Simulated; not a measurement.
Take Mg$_{2}$Si (space group P4/nmm, No. 129; a = 4.141 Å, c = 6.907 Å; a cell from a computed database, its experimental status unchecked) as the base.

All numbers come from Kohn–Sham DFT with the PBEsol functional, run with PAW and 420 eV plane waves, scalar-relativistic without spin-orbit coupling.

One change was made to it. Results:

```tsv
quantity	base	after
c/a ratio	1.668	2.033
volume per atom	19.74 Å³	24.66 Å³
```

**Question.** What was done to the base?
A. Si → C
B. Si → Te
C. Si → S

**Answer.** B, Si → Te. For comparison, the volume per atom in the other runs: Si → S gives 19.16 Å³; Si → C gives 13.36 Å³.

Stability against distortions was not tested. As relaxed here, Mg2Te, Mg2S and Mg2C are hypothetical phases, not in the database extracts checked. The final runs are not spin-polarised. Mg2Te and Mg2S changed shape or symmetry markedly on relaxing and may have left the parent's structure type.
